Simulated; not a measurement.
Base system: ScCuO₂ (space group P6_3/mmc, No. 194; a = 3.203 Å, c = 11.284 Å).

The change: a negative pressure, −1 GPa.

Levels (PAW): PBEsol (420 eV, no spin-orbit coupling); HSE06 (420 eV, without spin-orbit coupling).

The geometry is relaxed with PBEsol.

| Quantity | Value |
|---|---|
| PBEsol lowest conduction level above the VBM at special points | M 2.33 eV; L 2.60 eV; Γ 2.61 eV |

Question: Predict the lowest conduction level above the VBM at special points from HSE06.

Answer: The lowest conduction level above the VBM at special points goes from M 2.33 eV; L 2.60 eV; Γ 2.61 eV to M 3.69 eV; L 3.98 eV; Γ 4.16 eV.

Single points use the geometry relaxed with PBEsol. HSE06 was sampled on its mesh, a few special points and the semilocal edge points, so its gap is an upper bound. The levels and masses belong to the bands next to the band gap. Load acts through the strain it causes; cell and atoms are relaxed under it. Whether these cells are dynamically stable was not tested. No Hubbard U is applied. The final runs are not spin-polarised.
